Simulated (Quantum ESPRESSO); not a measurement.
Output of a Quantum ESPRESSO run (abridged):

```
     Message from routine setup:
     using ibrav=0 with symmetry is DISCOURAGED, use correct ibrav instead
     G-vector sticks info
     --------------------
     sticks:   dense  smooth     PW     G-vecs:    dense   smooth      PW
     Sum         945     945    281                48845    48845    7825

     bravais-lattice index     =            0
     lattice parameter (alat)  =       7.2581  a.u.
     unit-cell volume          =     779.1288 (a.u.)^3
     number of atoms/cell      =            4
     number of atomic types    =            1
     number of electrons       =        28.00
     number of Kohn-Sham states=           18
     kinetic-energy cutoff     =      60.0000  Ry
     charge density cutoff     =     240.0000  Ry
     scf convergence threshold =      1.0E-08
     mixing beta               =       0.3000
     number of iterations used =            8  plain     mixing
     Exchange-correlation= PBE
                           (   1   4   3   4   0   0   0)

     crystal axes: (cart. coord. in units of alat)
               a(1) = (   0.583207  -0.812324   0.000000 )
               a(2) = (   0.583207   0.812324   0.000000 )
               a(3) = (   0.000000   0.000000   2.150575 )

     reciprocal axes: (cart. coord. in units 2 pi/alat)
               b(1) = (  0.857329 -0.615518  0.000000 )
               b(2) = (  0.857329  0.615518 -0.000000 )
               b(3) = ( -0.000000  0.000000  0.464992 )

     ./Cl.upf
     Pseudo is Norm-conserving + core correction, Zval =  7.0
     Using radial grid of 1028 points,  6 beta functions with:

     atomic species   valence    mass     pseudopotential
     Cl                7.00    35.45000     Cl( 1.00)

      8 Sym. Ops., with inversion, found ( 4 have fractional translation)

   Cartesian axes

     site n.     atom                  positions (alat units)
         1        Cl     tau(   1) = (   1.0229447   0.0000000   1.9290658  )
         2        Cl     tau(   2) = (   0.7266757   0.0000000   0.8537783  )
         3        Cl     tau(   3) = (   0.4397379   0.0000000   1.2967967  )
         4        Cl     tau(   4) = (   0.1434689   0.0000000   0.2215092  )

   Crystallographic axes

     site n.     atom                  positions (cryst. coord.)
         1        Cl     tau(   1) = (  0.8770000  0.8770000  0.8970000  )
         2        Cl     tau(   2) = (  0.6230000  0.6230000  0.3970000  )
         3        Cl     tau(   3) = (  0.3770000  0.3770000  0.6030000  )
         4        Cl     tau(   4) = (  0.1230000  0.1230000  0.1030000  )

     number of k points=    48  Gaussian smearing, width (Ry)=  0.0015
                       cart. coord. in units 2pi/alat
        k(    1) = (   0.0000000   0.0000000   0.0000000), wk =   0.0102041
        k(    2) = (   0.0000000   0.0000000   0.1162480), wk =   0.0204082
        k(    3) = (   0.0000000   0.0000000  -0.2324960), wk =   0.0102041
   [... 45 lines left out ...]

     Dense  grid:    48845 G-vectors     FFT dimensions: (  36,  36,  80)

     Initial potential from superposition of free atoms

     starting charge      28.0000, renormalised to      28.0000

     Self-consistent Calculation

     iteration #  1     ecut=    60.00 Ry     beta= 0.30
     Davidson diagonalization with overlap

---- Real-time Memory Report at c_bands before calling an iterative solver
           146 MiB given to the printing process from OS
           114 MiB allocation reported by mallinfo(arena+hblkhd)
------------------
     ethr =  1.00E-02,  avg # of iterations =  6.3

     Threshold (ethr) on eigenvalues was too large:
     Diagonalizing with lowered threshold

     Davidson diagonalization with overlap

---- Real-time Memory Report at c_bands before calling an iterative solver
           154 MiB given to the printing process from OS
           119 MiB allocation reported by mallinfo(arena+hblkhd)
------------------
     ethr =  4.16E-04,  avg # of iterations =  3.0

     total energy              =    -131.19068402 Ry
     estimated scf accuracy    <       0.10876432 Ry

     iteration #  2     ecut=    60.00 Ry     beta= 0.30
     Davidson diagonalization with overlap

---- Real-time Memory Report at c_bands before calling an iterative solver
           161 MiB given to the printing process from OS
           131 MiB allocation reported by mallinfo(arena+hblkhd)
------------------
     ethr =  3.88E-04,  avg # of iterations =  1.0

     total energy              =    -131.17573490 Ry
     estimated scf accuracy    <       0.04269598 Ry

     iteration #  3     ecut=    60.00 Ry     beta= 0.30
     Davidson diagonalization with overlap

---- Real-time Memory Report at c_bands before calling an iterative solver
           162 MiB given to the printing process from OS
           132 MiB allocation reported by mallinfo(arena+hblkhd)
------------------
     ethr =  1.52E-04,  avg # of iterations =  3.1

     total energy              =    -131.17988093 Ry
     estimated scf accuracy    <       0.00081679 Ry

   [... 6 blocks of this kind left out ...]

     iteration # 10     ecut=    60.00 Ry     beta= 0.30
     Davidson diagonalization with overlap

---- Real-time Memory Report at c_bands before calling an iterative solver
           170 MiB given to the printing process from OS
           143 MiB allocation reported by mallinfo(arena+hblkhd)
------------------
     ethr =  1.65E-10,  avg # of iterations =  2.0

     total energy              =    -131.18025793 Ry
     estimated scf accuracy    <       0.00000001 Ry

     iteration # 11     ecut=    60.00 Ry     beta= 0.30
     Davidson diagonalization with overlap

---- Real-time Memory Report at c_bands before calling an iterative solver
           170 MiB given to the printing process from OS
           143 MiB allocation reported by mallinfo(arena+hblkhd)
------------------
     ethr =  4.11E-11,  avg # of iterations =  2.0

     End of self-consistent calculation

          k = 0.0000 0.0000 0.0000 (  6079 PWs)   bands (ev):

   -16.0659 -15.8485 -12.2040 -11.6193  -4.8624  -3.9596  -2.0433  -2.0099
    -1.6266  -1.6094  -0.2187   0.1692   0.3669   0.4610   2.8330   3.4845
     7.4163   7.8617

     occupation numbers
     1.0000   1.0000   1.0000   1.0000   1.0000   1.0000   1.0000   1.0000
     1.0000   1.0000   1.0000   1.0000   1.0000   1.0000   0.0000   0.0000
     0.0000   0.0000

          k = 0.0000 0.0000 0.1162 (  6096 PWs)   bands (ev):

   -16.0366 -15.8833 -12.1193 -11.7067  -4.7466  -4.1196  -1.9653  -1.9646
    -1.6241  -1.6120  -0.2151   0.0704   0.3805   0.4471   2.8932   3.3491
     7.6020   7.9494

     occupation numbers
     1.0000   1.0000   1.0000   1.0000   1.0000   1.0000   1.0000   1.0000
     1.0000   1.0000   1.0000   1.0000   1.0000   1.0000   0.0000   0.0000
     0.0000   0.0000

   [... 46 blocks of this kind left out ...]

     the Fermi energy is     1.9582 ev

!    total energy              =    -131.18025793 Ry
     estimated scf accuracy    <          1.7E-10 Ry
     smearing contrib. (-TS)   =      -0.00000000 Ry
     internal energy E=F+TS    =    -131.18025793 Ry

     The total energy is F=E-TS. E is the sum of the following terms:
     one-electron contribution =     -29.50179313 Ry
     hartree contribution      =      24.90628707 Ry
     xc contribution           =     -35.56626260 Ry
     ewald contribution        =     -91.01848926 Ry

     convergence has been achieved in  11 iterations

     Forces acting on atoms (cartesian axes, Ry/au):

     atom    1 type  1   force =     0.00476832    0.00000000    0.00349885
     atom    2 type  1   force =    -0.00476832    0.00000000    0.00349885
     atom    3 type  1   force =     0.00476832   -0.00000000   -0.00349885
     atom    4 type  1   force =    -0.00476832    0.00000000   -0.00349885

     Total force =     0.011829     Total SCF correction =     0.000026

          total   stress  (Ry/bohr**3)                   (kbar)     P=        3.09
   0.00000594  -0.00000000   0.00000000            0.87       -0.00        0.00
  -0.00000000   0.00008913   0.00000000           -0.00       13.11        0.00
   0.00000000   0.00000000  -0.00003214            0.00        0.00       -4.73

   JOB DONE.
```

**Question.** What input produced this log?

**Answer.** Other spellings and defaults could give the same log, and not every line can be read from it. The input that was run (DFT, PBE, plane waves, PseudoDojo standard norm-conserving (PBE) pseudopotentials):

```fortran
&control
   calculation = 'scf',
   prefix = 'run',
   outdir = './out',
   pseudo_dir = './',
   verbosity = 'high',
   tprnfor = .true.,
   tstress = .true.,
/
&system
   ibrav = 0,
   nat = 4,
   ntyp = 1,
   ecutwfc = 60,
   occupations = 'smearing',
   smearing = 'gaussian',
   degauss = 0.00147,
/
&electrons
   conv_thr = 1.0d-8,
   mixing_beta = 0.3,
/
ATOMIC_SPECIES
Cl    35.4500  Cl.upf
CELL_PARAMETERS angstrom
   2.2400000000    -3.1200000000     0.0000000000
   2.2400000000     3.1200000000     0.0000000000
   0.0000000000     0.0000000000     8.2600000000
ATOMIC_POSITIONS crystal
Cl    0.8770000000    0.8770000000    0.8970000000
Cl    0.6230000000    0.6230000000    0.3970000000
Cl    0.3770000000    0.3770000000    0.6030000000
Cl    0.1230000000    0.1230000000    0.1030000000
K_POINTS automatic
7 7 4  0 0 0
```

The starting cell has typed, rounded lattice constants, without a prior relaxation at this level.
